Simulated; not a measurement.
Start of a relaxation of TaP (0 0 1) on alpha cristobalite (0 0 1) (film strained to the substrate, started from cuts of the bulks and a machine-learned relaxation), prepared with a machine-learned potential:

```
CELL_PARAMETERS angstrom
      7.18852     0.00000     0.02374
      0.00000     7.18852    -0.01428
      0.98633    -2.74804    26.23963
ATOMIC_POSITIONS crystal
  Si 0.18896 0.07296 0.21480
  Si 0.69052 0.57801 0.21640
  Si 0.75843 0.02556 0.07723
  Si 0.26183 0.51417 0.07610
  Si 0.47521 0.82261 0.14583
  Si 0.97241 0.32739 0.14717
  Si 0.46402 0.31616 0.28357
  Si 0.96204 0.82044 0.28490
  O  0.28361 0.21134 0.25878
  O  0.77764 0.71792 0.26146
  O  0.34842 0.99671 0.17168
  O  0.85643 0.50581 0.17472
  O  0.66778 0.89889 0.11961
  O  0.16241 0.39612 0.11883
  O  0.53467 0.68911 0.18802
  O  0.03168 0.18703 0.18766
  O  0.42651 0.40284 0.04064
  O  0.92126 0.92596 0.03730
  O  0.59046 0.39950 0.23849
  O  0.08622 0.89928 0.23866
  O  0.59472 0.05539 0.03697
  O  0.10683 0.55608 0.03408
  O  0.34980 0.70620 0.10322
  O  0.83785 0.21906 0.10522
  Si 0.14698 0.18523 0.49079
  Si 0.65893 0.69540 0.49179
  Si 0.72888 0.12457 0.35324
  Si 0.22956 0.62031 0.35261
  Si 0.43630 0.92645 0.42139
  Si 0.93547 0.42967 0.42144
  O  0.23214 0.36864 0.52640
  O  0.72669 0.85766 0.53411
  O  0.30896 0.09291 0.45138
  O  0.82036 0.60417 0.45201
  O  0.62161 0.02137 0.39793
  O  0.12428 0.51567 0.39725
  O  0.49344 0.77339 0.45940
  O  0.98543 0.27143 0.45863
  O  0.39455 0.48366 0.32614
  O  0.89784 0.98983 0.32778
  O  0.58224 0.52420 0.52513
  O  0.07271 0.04445 0.53093
  O  0.58643 0.16364 0.30911
  O  0.08442 0.66627 0.30981
  O  0.32045 0.81688 0.37572
  O  0.81237 0.32494 0.37640
  Ta 0.87529 0.48382 0.63575
  Ta 0.06557 0.07414 0.61156
  Ta 0.46190 0.28399 0.63379
  Ta 0.69925 0.88039 0.61408
  Ta 0.29382 0.69086 0.63448
  Ta 0.93045 0.42076 0.97470
  Ta 0.11108 0.00741 0.97504
  Ta 0.51926 0.21749 0.97787
  Ta 0.72027 0.82441 0.97390
  Ta 0.32108 0.60305 0.97112
  P  0.18265 0.39298 0.58830
  P  0.38708 0.96861 0.58977
  P  0.75653 0.20802 0.58641
  P  0.01477 0.71867 0.58607
  P  0.58448 0.54991 0.58797
  P  0.02492 0.69864 0.93363
  P  0.22676 0.28757 0.93524
  P  0.63401 0.50052 0.93758
  P  0.82582 0.10947 0.93590
  P  0.42039 0.90074 0.93749
  Ta 0.13995 0.46754 0.86039
  Ta 0.33817 0.06756 0.86078
  Ta 0.74100 0.27345 0.86092
  Ta 0.93674 0.87237 0.86070
  Ta 0.53879 0.67151 0.86212
  Ta 0.05076 0.62894 0.74325
  Ta 0.26375 0.22336 0.74618
  Ta 0.66445 0.42108 0.74354
  Ta 0.85536 0.02598 0.74598
  Ta 0.44967 0.83094 0.74631
  P  0.84519 0.55622 0.81923
  P  0.04611 0.15428 0.82005
  P  0.44986 0.35585 0.82041
  P  0.64319 0.95537 0.82102
  P  0.24156 0.75202 0.82002
  P  0.97661 0.29416 0.70213
  P  0.15553 0.92398 0.70111
  P  0.57029 0.09729 0.70123
  P  0.75139 0.72256 0.70279
  P  0.36338 0.51253 0.70850
```

Level of theory: PBE (plane waves to 420 eV, PAW). Spin–orbit coupling is left out; the runs are not spin-polarised. Its k-point mesh 4×4×1, Fermi–Dirac width 0.05 eV.

Held fixed: cell quantities a, b, gamma; free forces relaxed under 0.04 eV/Å.

Question: What does it relax into, and how much energy is released?

Answer: The energy falls by 1.622 eV, and the end has space group P1.

```
CELL_PARAMETERS angstrom
      7.18820     0.00013     0.07162
      0.00007     7.18849    -0.02436
      1.16178    -2.78526    26.00791
ATOMIC_POSITIONS crystal
  Si 0.21657 0.06805 0.21404
  Si 0.72127 0.57112 0.21406
  Si 0.74482 0.02161 0.07329
  Si 0.24916 0.50561 0.07326
  Si 0.48318 0.79139 0.14303
  Si 0.98283 0.29202 0.14434
  Si 0.45511 0.34730 0.28348
  Si 0.95459 0.84830 0.28577
  O  0.29430 0.25165 0.24770
  O  0.79444 0.75147 0.24995
  O  0.38945 0.97137 0.17777
  O  0.89912 0.47712 0.17885
  O  0.65971 0.86491 0.10857
  O  0.16221 0.35144 0.10843
  O  0.56323 0.63879 0.17764
  O  0.05328 0.13418 0.17868
  O  0.42408 0.43679 0.03227
  O  0.91173 0.93080 0.03178
  O  0.62990 0.41421 0.24760
  O  0.12852 0.91633 0.24978
  O  0.58626 0.05765 0.03227
  O  0.09882 0.56324 0.03171
  O  0.32021 0.69048 0.10857
  O  0.81738 0.20400 0.10851
  Si 0.15082 0.17836 0.49621
  Si 0.67335 0.68659 0.49623
  Si 0.68907 0.13001 0.35523
  Si 0.19344 0.62331 0.35522
  Si 0.42679 0.90533 0.42663
  Si 0.92719 0.40442 0.42473
  O  0.21785 0.37750 0.52917
  O  0.72851 0.84766 0.54036
  O  0.32712 0.08363 0.46088
  O  0.84619 0.59325 0.45879
  O  0.59793 0.98107 0.39128
  O  0.10580 0.46550 0.38920
  O  0.51212 0.75277 0.46051
  O  0.99379 0.24099 0.45834
  O  0.36607 0.52956 0.31818
  O  0.86436 0.02973 0.32058
  O  0.59207 0.51438 0.52922
  O  0.07737 0.05299 0.54034
  O  0.53059 0.19267 0.31813
  O  0.03150 0.69457 0.32047
  O  0.27086 0.80247 0.39062
  O  0.76378 0.31629 0.38854
  Ta 0.88446 0.48745 0.63308
  Ta 0.07821 0.08193 0.62317
  Ta 0.47802 0.27598 0.63233
  Ta 0.69475 0.88510 0.62315
  Ta 0.29106 0.69840 0.63240
  Ta 0.93632 0.42611 0.97181
  Ta 0.09788 0.01993 0.97184
  Ta 0.51692 0.22393 0.97375
  Ta 0.71327 0.83586 0.97107
  Ta 0.32121 0.60957 0.97103
  P  0.19677 0.38733 0.59194
  P  0.39331 0.96956 0.58844
  P  0.77957 0.19436 0.59067
  P  0.00624 0.74661 0.59063
  P  0.58828 0.55488 0.59198
  P  0.02510 0.70682 0.93103
  P  0.22770 0.29781 0.93104
  P  0.63753 0.51014 0.93456
  P  0.82293 0.11555 0.93098
  P  0.41146 0.90635 0.93462
  Ta 0.14055 0.47768 0.85823
  Ta 0.34027 0.07650 0.85822
  Ta 0.73947 0.27874 0.85814
  Ta 0.93879 0.87767 0.85810
  Ta 0.53925 0.67822 0.85954
  Ta 0.06054 0.63264 0.74408
  Ta 0.26550 0.23147 0.74461
  Ta 0.66444 0.43096 0.74392
  Ta 0.86213 0.03208 0.74446
  Ta 0.45922 0.83241 0.74444
  P  0.84745 0.56250 0.81852
  P  0.04811 0.16213 0.81859
  P  0.44925 0.36304 0.81875
  P  0.64620 0.96064 0.81869
  P  0.24668 0.76099 0.81867
  P  0.97475 0.31041 0.70395
  P  0.16731 0.92064 0.70402
  P  0.57316 0.11112 0.70398
  P  0.76607 0.72113 0.70394
  P  0.37006 0.51625 0.70547
```
